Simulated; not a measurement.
Starting structure for S on the 1x1 (111) surface of fcc Pt, one in a 2x2 cell, started at the site 'bridge Pt-Pt (span 2.8 Å)'.

```
CELL_PARAMETERS angstrom
      5.61443     0.00000     0.00000
     -2.80721     4.86224     0.00000
      0.00000     0.00000    26.00000
ATOMIC_POSITIONS crystal
  Pt 0.16667 0.33333 0.36788
  Pt 0.16667 0.83333 0.36788
  Pt 0.66667 0.33333 0.36788
  Pt 0.66667 0.83333 0.36788
  Pt 0.33333 0.16667 0.45641
  Pt 0.33333 0.66667 0.45641
  Pt 0.83333 0.16667 0.45641
  Pt 0.83333 0.66667 0.45641
  Pt 0.00000 0.00000 0.54359
  Pt 0.00000 0.50000 0.54359
  Pt 0.50000 0.00000 0.54359
  Pt 0.50000 0.50000 0.54359
  Pt 0.16667 0.33333 0.63212
  Pt 0.16667 0.83333 0.63212
  Pt 0.66667 0.33333 0.63212
  Pt 0.66667 0.83333 0.63212
  S  0.16667 0.08333 0.71058
```

These are PBE (plane waves to 420 eV, PAW) values and carry that method's errors.

Model: 17-atom slab, 6.9 Å thick at the start under the adsorbate (thin: gaps and levels are the slab's own), 6x6x1 mesh, Fermi-Dirac 0.1 eV, dipole correction, 8 atoms held, the rest relaxed; start symmetry kept, larger cells not searched; no spin, no spin-orbit, no U, no dispersion correction. Held atoms (counted from 1): 1, 2, 3, 4, 5, 6, 7, 8.

Which atoms move most when this structure relaxes, how far, and what energy is gained?

the energy falls by 1.25 eV. At the end it is bonded to 3 Pt. In PBE it is, or lies within 0.03 eV of, the lowest of the starts that converged. Moves over a fifth of the largest (Å, atoms counted from 1):

| atom | Δx | Δy | Δz |
|---|---|---|---|
| S17 | 0.70 | 0.40 | -0.42 |

Path of the relaxation:

```csv
step,E − E_final (eV),largest force component (eV/Å)
1,1.245,2.692
2,0.750,1.114
3,0.662,0.442
4,0.474,0.986
6,0.035,0.420
7,0.000,0.030
8,0.000,0.031
9,0.000,0.010
```
